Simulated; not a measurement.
# KTaO3: response to strain

Take KTaO₃ in the cubic perovskite structure (space group Pm-3m, No. 221; a = 3.985 Å) as the base. Axes: x, y, z lie along the cube axes.

Strains are applied along z with the x and y cell lengths held fixed. Symmetry (P4/mmm) keeps all atoms on their centrosymmetric sites, so polar off-centring of Ta, which tension can favour in this incipient ferroelectric, is excluded.

Level of theory: PBEsol, PAW, 420 eV (no SOC).

Notes on the quantities. energy relative to the base: free energy F; pressure: mean of the normal stresses, compression positive.

| change | smallest direct gap | energy relative to the base | band gap | pressure | volume per atom |
|---|---|---|---|---|---|
| base | 2.75 eV | 0 meV/atom | 2.14 eV | 0.0 kbar | 12.66 Å³ |
| uniaxial strain ε_zz = +0.60 % | 2.73 eV | +0.6 meV/atom | 2.12 eV | -11.9 kbar | 12.74 Å³ |
| uniaxial strain ε_zz = +1.20 % | 2.72 eV | +2.5 meV/atom | 2.10 eV | -23.0 kbar | 12.81 Å³ |
| uniaxial strain ε_zz = +2.40 % | ? | ? | ? | ? | 12.96 Å³ |
| uniaxial strain ε_zz = +3.00 % | 2.65 eV | +15 meV/atom | 2.04 eV | -53.1 kbar | 13.04 Å³ |

Task: Some entries are withheld; estimate them.

Result: 
- uniaxial strain ε_zz = +2.40 %, smallest direct gap: 2.68 eV
- uniaxial strain ε_zz = +2.40 %, energy relative to the base: +9.5 meV/atom
- uniaxial strain ε_zz = +2.40 %, band gap: 2.06 eV
- uniaxial strain ε_zz = +2.40 %, pressure: -43.6 kbar

Spin-orbit coupling, missing from the scalar runs, can matter with Ta. Gaps are Kohn–Sham eigenvalue differences; semilocal functionals usually give less than the measured gap. Whether these cells are dynamically stable was not tested.
